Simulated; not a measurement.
The parent structure is ZnS in the zinc blende structure (space group F-43m, No. 216; a = 5.443 Å). Axes: x, y, z lie along the cube axes.

Now apply this change: uniaxial strain ε_zz = −4.35 %, all other strain components held at zero, atoms relaxed at fixed cell.

Calculations: PBE, PAW, 420 eV (spin-orbit coupling left out), earlier PAW set.

Question: Give the band edges at the high-symmetry points of the new zone, measured from its valence-band maximum.

Answer: 
```
point  valence edge (eV)  conduction edge (eV)
-----  -----------------  --------------------
Γ                   0.00                  2.10
X                  -2.26                  3.34
P                  -2.86                  5.79
N                  -0.88                  3.22
M                  -2.55                  3.11
S                  -2.19                  3.71
S₀                 -2.19                  3.71
R                  -2.91                  5.32
G                  -2.91                  5.32
```

The gap is 2.10 eV, direct at Γ.

Gaps are read on the SCF mesh and a high-symmetry path. Whether these cells are dynamically stable was not tested. k-point labels follow each cell's own Brillouin zone.
